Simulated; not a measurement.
Unnamed-code run on SrB6 (Pm-3m, 7 atoms in the cell): self-consistent single point.

Method: LDA (PW92), PAW files made with PBE (plane waves; the unnamed code).

```
SrB6
1.0
    4.19021     0.00000     0.00000
    0.00000     4.19021     0.00000
    0.00000     0.00000     4.19021
Sr B
1 6
Direct
  0.00000   0.00000   0.00000
  0.20314   0.50000   0.50000
  0.79686   0.50000   0.50000
  0.50000   0.20314   0.50000
  0.50000   0.79686   0.50000
  0.50000   0.50000   0.20314
  0.50000   0.50000   0.79686
```

Reference input (self-consistent single point, DFT, PBEsol, plane waves, PAW files made with PBE): basis.ecutwfc = 420 eV; kpoints.mp_grid.grid = 5 5 5; hamiltonian.xc = pbesol; hamiltonian.pseudopotentials = {kind: paw} (the program's default PAW files); scf.occupations.method = fermi_dirac; scf.occupations.width = 0.05 eV. This run's input differs from it in these lines:

Unnamed-code input:
```diff
@@ -19,3 +19,3 @@
 hamiltonian:
-  xc: pbesol
+  xc: lda
   pseudopotentials: { paw: { folder: ./paw }, kind: paw }
```

Output, abridged:

```
SCF iter   1: F=—  HF=-4348.684982 eV  |F-HF|=—  |Δ(HF+E_count)|=         —  Δρ=7.30e-2  dr2=7.26e0  ethr=3.10e-3  ⟨swp⟩=9.3  Hψ=1457  notcnv=0  defer=1
all-band conjugate gradients solve this SCF's bands
preconditioner: auto → Resta (q_TF=auto, 2.323 Å⁻¹)
SCF iter   2: F=—  HF=-4346.640555 eV  |F-HF|=—  |Δ(HF+E_count)|=    2.04e0  Δρ=3.32e-2  dr2=1.40e0  ethr=3.10e-3  ⟨swp⟩=3.0  Hψ=464  notcnv=0  defer=20
   [... lines left out ...]
SCF iter   4: F=—  HF=-4346.158724 eV  |F-HF|=—  |Δ(HF+E_count)|=   5.21e-4  Δρ=9.44e-4  dr2=8.65e-4  ethr=4.30e-5  ⟨swp⟩=2.8  Hψ=423  notcnv=0  defer=19
SCF iter   5: F=—  HF=-4346.158772 eV  |F-HF|=—  |Δ(HF+E_count)|=   4.72e-5  Δρ=1.98e-4  dr2=5.14e-5  ethr=3.09e-6  ⟨swp⟩=2.2  Hψ=298  notcnv=0  defer=19
SCF iter   6: F=—  HF=-4346.158773 eV  |F-HF|=—  |Δ(HF+E_count)|=   1.31e-6  Δρ=3.51e-5  dr2=7.56e-7  ethr=1.84e-7  ⟨swp⟩=2.2  Hψ=297  notcnv=0  defer=19
SCF iter   7: F=-4346.158773 eV  HF=-4346.158773 eV  |F-HF|=8.89e-9  |Δ(HF+E_count)|=   3.40e-7  Δρ=5.97e-6  dr2=2.68e-8  ethr=3.57e-10  ⟨swp⟩=13.1  Hψ=1420  notcnv=0
SCF 1 converged in 7 iterations: F = -4346.158773 eV  dr2 = 2.68e-8
Free energy (F): -4346.158773 eV
Internal energy: -4346.152021 eV  (E = F + TS)
E sigma→0 (E₀):  -4346.155397 eV
Entropy (-TS):   -0.006752 eV (-0.965 meV/atom)
Fermi energy:    8.636399 eV
--- Forces (eV/Å), atoms counted from 1 ---
  atom   1  Sr     0.00000000     0.00000000     0.00000000
  atom   2  B      0.11744070     0.00000000     0.00000000
  atom   3  B     -0.11744070    -0.00000000     0.00000000
  atom   4  B     -0.00000000     0.11744070     0.00000000
  atom   5  B      0.00000000    -0.11744070     0.00000000
  atom   6  B      0.00000000    -0.00000000     0.11744070
  atom   7  B      0.00000000     0.00000000    -0.11744070
--- Stress (GPa, compression-positive) ---
       -6.085793       0.000000       0.000000
        0.000000      -6.085793       0.000000
        0.000000       0.000000      -6.085793
  P = ⅓ Tr σ = -6.0858 GPa (-60.858 kbar)
  The stress holds the Pulay correction. Without it, at fixed plane waves, as pw.x and ABINIT print it: P = -6.2534 GPa
```

The run converged in 7 iterations. Against the reference run the pressure goes from -1.91 to -6.09 GPa and the largest force goes from 0.049 to 0.117 eV/Å in size and reverses its direction: with PBEsol the B atoms are pushed outwards from the centre of their octahedron, with LDA inwards.

The starting cell comes from a database of computed structures (which also holds hypothetical and non-ambient phases and stackings), without a prior relaxation at this level. With a pressure of about -6 GPa the cell is away from its equilibrium volume at this level. The unnamed code's pressure includes its estimate of the finite-basis (Pulay) stress.
